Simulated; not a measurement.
Consider HgF₂ in the fluorite structure (space group Fm-3m, No. 225; a = 5.539 Å). Axes: x, y, z lie along the cube axes.

Now apply this change: tensor shear ε_xy = +0.29 % (engineering shear γ = 0.0058); the atoms relax in the strained cell.

Level of theory: PBEsol, PAW, cutoff 420 eV, scalar-relativistic without spin-orbit coupling.

Give the band edges at the high-symmetry points of the new zone, measured from its valence-band maximum.


```
point  valence edge (eV)  conduction edge (eV)
-----  -----------------  --------------------
Γ                   0.00                  0.79
X                  -0.21                  5.17
F₂                 -0.25                  5.13
Σ₀                 -0.25                  5.13
Y₀                 -0.22                  5.12
U₀                 -0.22                  5.12
R                  -0.12                  4.56
W                  -0.16                  5.20
S                  -0.10                  4.53
T                  -0.23                  5.17
```

The gap is 0.79 eV, direct at Γ.

Spin-orbit coupling, missing from the scalar runs, can matter with Hg. No phonon test of stability was made. Labels are those of the standard path for the cell's own space group.
